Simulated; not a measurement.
# CO on the 1x1 (111) surface of rock-salt TiN (cut with top plane N), one in a 2x2 cell, started at the site 'top Ti'

Host crystal: rock-salt TiN, a metal or without a clear band gap (PBE).

These are PBE (plane waves to 420 eV, PAW) values and carry that method's errors.

Slab: 30 atoms (Ti12N16 plus CO), 6.9 Å thick at the start under the adsorbate (thin and N-terminated on both faces, so its composition is Ti3N4, formally Ti(IV), and it is gapped unlike bulk TiN: gaps and levels are the slab's own); k 5x5x1, smearing 0.1 eV, dipole-corrected; 12 atoms held, the rest relaxed; held to the start's symmetry, so lower structures may exist; no spin, no spin-orbit, no U, no dispersion correction. At the end no host atom lies within bonding distance. In PBE it is, or lies within 0.03 eV of, the lowest of the starts that converged.

```
Quantity                                                                                                               Result
--------------------------------------------------------------------------------------  -------------------------------------
adsorption energy against CO(g)                                                                                     -0.009 eV
gap of the slab on its k-mesh                                                                                         1.08 eV
highest filled level below the top vacuum level                                                                       7.42 eV
change of the step from the bottom to the top vacuum level, against the clean slab                                   -0.22 eV
energy released by relaxation                                                                                         0.32 eV
height of the binding atom over the mean of the host atoms within 0.3 Å of the top one                                3.646 Å
nearest host atoms of the binding atom                                                  N at 4.04 Å, N at 4.04 Å, N at 4.04 Å
largest move of a host atom                                                                                            0.00 Å
cost                                                                                            around 9 core-minutes (rough)
```

A negative adsorption energy means that the adsorbate is more stable on the surface than in its reference.
